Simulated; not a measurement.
S on the 1x1 (110) surface of zinc-blende InP (cut with top plane In + P), one in a 1x1 cell, energies for each (25.1 Å²). Energies are against ⅛ S8(g), without zero-point or thermal terms; each row is named by its start.

The numbers are results of PBE (plane waves to 420 eV, PAW), not measurements.

Model: 11-atom slab, 8.9 Å thick at the start under the adsorbate (thin: gaps and levels are the slab's own), 6x4x1 mesh, Fermi-Dirac 0.01 eV, dipole correction, 4 atoms held, the rest relaxed; each run with such symmetry as its start has; spin-polarised, no spin-orbit, no U, no dispersion correction.

A negative adsorption energy means that the adsorbate is more stable on the surface than in its reference. Starts that drift may end in the same place. Heights count from the host atoms within 0.3 Å of the top one. Moments of ungapped slabs depend on the mesh.

| starting site | E_ads (eV) | height (Å) | nearest host atom (Å) | bonded to | change of the vacuum step (eV) | lateral drift (Å) | moment (μB) |
|---|---|---|---|---|---|---|---|
| top P | -0.15 | 1.14 | P 2.07 | P | 0.57 | 1.8 | 0.0 |
| top In | 1.85 | 1.92 | In 2.44 | In | 1.19 | 0.0 | 1.9 |
| hollow In-In-P-P | -0.15 | 1.11 | P 2.06 | P | 0.49 | 1.0 | 0.1 |
| hollow beside P | 0.41 | 0.70 | P 2.24 | 2 In + P | 0.66 | 0.5 | 0.0 |
| bridge In-P (span 5.2 Å) | -0.15 | 1.14 | P 2.07 | P | 0.58 | 1.2 | 0.0 |
